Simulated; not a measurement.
Subject: the formation energy of LiC6 (Cmmm) from the elements. Reaction: Li (bcc) + 6 C (graphite) → LiC6 (Cmmm). A negative value means that the right-hand side lies lower. The value is per atom of the solid.

LiC6 (Cmmm), 7 atoms in the cell; a hypothetical ordering built by hand, with Li atoms 2.50 Å apart along rows between the carbon layers, and not the known LiC6 (P6/mmm), in which the Li atoms sit further apart; k-point mesh 14×10×14 on the run's own vectors.
```xyz
7
Lattice="0.0000 0.0000 2.5001 -3.5100 0.0000 0.0000 0.0000 -6.4716 -1.2500" Properties=species:S:1:pos:R:3 pbc="T T T"
C      0.0000    -5.7368     1.4485
C      0.0000    -5.0116     0.1984
C      0.0000    -1.4600     1.4485
C      0.0000    -0.7348     0.1984
C      0.0000    -3.5869     0.1984
C      0.0000    -2.8847     1.4485
Li    -1.7550    -6.4716     0.1984
```

Li (bcc, Im-3m), 1 atom in the cell, k-point mesh 24×24×24 on the run's own vectors. Conventional cell: a = 3.322 Å, b = 3.322 Å, c = 3.322 Å, α = 90.00°, β = 90.00°, γ = 90.00°.

C (graphite, P6₃/mmc), 4 atoms in the cell, k-point mesh 18×18×6 on the run's own vectors. Conventional cell: a = 2.4650 Å, b = 2.4650 Å, c = 6.7419 Å, α = 90.00°, β = 90.00°, γ = 120.00°.

Computed with an electronic-structure code (plane waves, PAW), the program's default PAW set, cutoff 420 eV, 500 eV for r2SCAN. The structures are at rest with PBE+D3(BJ); other levels are single points on them. Neutral cells; Fermi-Dirac smearing of at most 0.10 eV in the solids, energies taken to zero width. The lattices are those relaxed with PBE+D3(BJ), so at other levels the solids can be strained, which adds to the spread. A dispersion term (D3(BJ), or D4 for r2SCAN) was computed beside these levels and is taken off wherever the name lacks it. Static lattices, no vibrational contributions. No structure search was made; lower ones may exist.

Problem. Estimate the value that PBE+D3(BJ) returns for this input.

Solution. 0.02 eV/atom, for Li (bcc) + 6 C (graphite) → LiC6 (Cmmm).

Problem. List the value at the remaining levels and say how far they part.

Solution. 
```csv
Level,value (eV/atom),less PBE+D3(BJ)
r2SCAN,0.02,0.00
r2SCAN+D4,0.02,0.00
```

The levels span only 0.00 eV/atom, too little to tell them apart.

The program is a first-principles code.
